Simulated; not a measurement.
A computed series for TaAs: alloy series

Base system: TaAs (space group I4_1md, No. 109; a = 3.442 Å, c = 11.712 Å).

The other end (x = 1) is TaBi (space group I4_1md, No. 109; a hypothetical phase, not in the database extracts checked): 22.82 Å³/atom, gap zero; this end may not be an ambient phase.

Bi replaces a fraction x of As; each row is one arrangement (x, atoms in the cell, starting space group or random), fully relaxed.

Calculations: r2SCAN, PAW, 500 eV (no spin-orbit coupling).

Notes on the quantities. mixing energy: to 0.01 eV only: unlike meshes or grids; against an end that may be hypothetical; deviation of the volume from the linear: Vegard-type) interpolation.

```csv
case,mixing energy,deviation of the volume from the linear
"x(Bi) = 0.25, 8 atoms, Pmm2",+0.05 eV/atom,0.0 %
"x(Bi) = 0.5, 4 atoms, Imm2",+0.05 eV/atom,+0.1 %
"x(Bi) = 0.5, 8 atoms, Pc",+0.12 eV/atom,+0.3 %
"x(Bi) = 0.75, 8 atoms, Cm",+0.02 eV/atom,+0.2 %
```

Each cell is one ordered arrangement of few atoms, which overstates ordering effects compared with a random alloy. With Bi and Ta present, leaving out spin-orbit coupling can change the band edges. No phonon test of stability was made. The final runs are not spin-polarised. The zero or small gap of Ta4BiAs3, TaAs, Ta2BiAs and Ta4Bi3As can change with the level of theory.
